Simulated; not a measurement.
## Ca(OH)2: pressure series

The reference is Ca(OH)₂ (space group P-3m1, No. 164; layered).

```yaml
crystal:
  lattice:
    - [3.56116, 0.00000, 0.00000]
    - [-1.78058, 3.08405, 0.00000]
    - [0.00000, 0.00000, 4.76765]
  atoms:
    - { symbol: Ca, position: [0.00000, 0.00000, 0.00000] }
    - { symbol: H, position: [0.66667, 0.33333, 0.55664] }
    - { symbol: H, position: [0.33333, 0.66667, 0.44336] }
    - { symbol: O, position: [0.66667, 0.33333, 0.76119] }
    - { symbol: O, position: [0.33333, 0.66667, 0.23881] }
```

Cell and atoms are relaxed at each pressure.

Calculations: PBEsol, no spin-orbit coupling.

Notes on the quantities. enthalpy: H = E + PV relative to the base's energy.

| change | lattice parameter a | band gap | enthalpy |
|---|---|---|---|
| base | 6.730 bohr | 4.19 eV | – |
| pressure −2 GPa | 6.824 bohr | 3.86 eV | -0.14 eV/atom |
| pressure −1 GPa | 6.770 bohr | 4.07 eV | -0.07 eV/atom |
| pressure 1.8 GPa | 6.669 bohr | 4.36 eV | +0.11 eV/atom |
| pressure 4.2 GPa | 6.602 bohr | 4.54 eV | +0.26 eV/atom |
| pressure 9 GPa | 6.494 bohr | 4.83 eV | +0.54 eV/atom |
| pressure 18 GPa | 6.342 bohr | 5.25 eV | +1.02 eV/atom |
| pressure 30 GPa | 6.192 bohr | 4.92 eV | +1.62 eV/atom |
| pressure 45 GPa | 6.047 bohr | 4.57 eV | +2.31 eV/atom |
| pressure 60 GPa | 5.925 bohr | 4.28 eV | +2.96 eV/atom |

Load acts through the strain it causes; cell and atoms are relaxed under it. Stability against distortions was not tested. No other phases were tried under pressure. No dispersion term is included in the PBEsol runs.
